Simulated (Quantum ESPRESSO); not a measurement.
# Relaxation of the atoms of a (110) slab of NaCl (cut from a parent of space group no. 225; 16 atoms in the cell) at several settings

```
CELL_PARAMETERS angstrom
      5.60322     0.00000     0.00000
      0.00000     7.92415     0.00000
      0.00000     0.00000    21.92710
ATOMIC_POSITIONS crystal
  Na 0.00000 0.62500 0.45495
  Na 0.50000 0.37500 0.36484
  Na 0.50000 0.87500 0.36484
  Na 0.00000 0.12500 0.45495
  Na 0.00000 0.12500 0.63516
  Na 0.50000 0.87500 0.54505
  Na 0.50000 0.37500 0.54505
  Na 0.00000 0.62500 0.63516
  Cl 0.00000 0.87500 0.36484
  Cl 0.50000 0.12500 0.45495
  Cl 0.50000 0.62500 0.45495
  Cl 0.00000 0.37500 0.36484
  Cl 0.00000 0.37500 0.54505
  Cl 0.50000 0.62500 0.63516
  Cl 0.50000 0.12500 0.63516
  Cl 0.00000 0.87500 0.54505
```

Base: PBE, GBRV 1.5 ultrasoft (PBE) pseudopotentials (Quantum ESPRESSO). Its settings: ecutwfc = 40 Ry; ecutrho = 200 Ry; occupations = smearing; smearing = marzari-vanderbilt; degauss = 0.019992 Ry; mixing_mode = local-TF; potentials = {Na: na_pbe_v1.5.uspp.F.UPF, Cl: cl_pbe_v1.4.uspp.F.UPF}; K_POINTS = automatic 3 2 1 0 0 0; conv_thr = 1e-08 Ry; mixing_beta = 0.5.

Each line gives the change from the base single point and the result:

- atoms moved at random; calculation: scf → relax; tprnfor: true → default; tstress: true → default; conv_thr: 1e-08 Ry → 7.3e-05 Ry; forc_conv_thr: default → 0.0012 Ry/bohr: largest force (vector length) 0.018 eV/Å; relaxation steps 17; free energy against the base single point -10.4 meV/atom.
- atoms moved at random; calculation: scf → relax; tprnfor: true → default; tstress: true → default; forc_conv_thr: default → 0.0039 Ry/bohr: largest force (vector length) 0.066 eV/Å; relaxation steps 14; free energy against the base single point -10.2 meV/atom.

The starting cell comes from a database of computed structures (which also holds hypothetical and non-ambient phases and stackings), without a prior relaxation at this level. The slab is cut from that crystal, and its faces are unrelaxed in the base single point; both relaxations let all atoms move in the fixed cell. Its lattice was rescaled in the plane by a random factor within 2.5 % of one. Spin polarisation is off, which suits this closed-shell ionic slab.
